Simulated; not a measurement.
## Point defect O_Zr in monoclinic ZrO2

Level of theory: PBE, PAW (plane waves to 420 eV). A 2×2×2 supercell of 96 sites was used; the energies come from a 2×2×2 shifted sampling of its zone. Site at the start: the Zr site. Finite-size correction: monopole term and site-potential alignment. Dielectric constants: PBE linear response of the host. These values are not converged in cell size to better than tenths of an eV.  Spin–orbit coupling is left out. Each state is the lowest found from its start.

Formation energies E_f are given with the Fermi level at the valence-band maximum. Chemical conditions: O-rich (Δμ(O) = 0.00 eV, Δμ(Zr) = -10.26 eV; only phases computed here count, gases as isolated molecules at 0 K); Zr-rich (Δμ(O) = -5.13 eV, Δμ(Zr) = 0.00 eV; only phases computed here count, gases as isolated molecules at 0 K). Reference phases: O: O2 molecule in a box, Zr: hcp Zr.

| charge | moment (μB) | point group | largest move off a lattice site (Å) | image correction with alignment (eV) | E_f, O-rich (eV) | E_f, Zr-rich (eV) |
|---|---|---|---|---|---|---|
| +2† | not spin-polarised | – | 1.23 | -0.48 | – | – |
| +1† | 1.0 | – | 1.26 | -0.27 | – | – |
| 0† | not spin-polarised | – | 0.86 | 0.00 | 4.34 | 19.74 |
| −1 | 1.0 | C1 | 1.16 | 0.36 | 4.28 | 19.67 |
| −2 | not spin-polarised | C1 | 1.09 | 0.88 | 5.21 | 20.61 |

† Not settled in this cell, so no level is given: charge +2: a level filled in part, carriers not clearly localised, no spin-polarised start tried, level within 0.1 eV of a band edge or past it; charge +1: carriers not clearly localised; charge 0: no spin-polarised start tried, level within 0.1 eV of a band edge or past it.

Point groups are those of the whole cell at tolerances of 0.03 and 0.1 Å ("near" where only the looser one holds); none is given for unsettled states.

Transition levels above the valence-band maximum: ε(−1/−2) = 0.94 eV. With a charge missing or unsettled, these needn't be thermodynamic levels.

Flagged in the runs: a doubtful potential alignment, a host whose relaxation on this sampling wasn't shown to rest, a strain field that reaches the edge of the cell.

All states together cost roughly 10 core-hours.
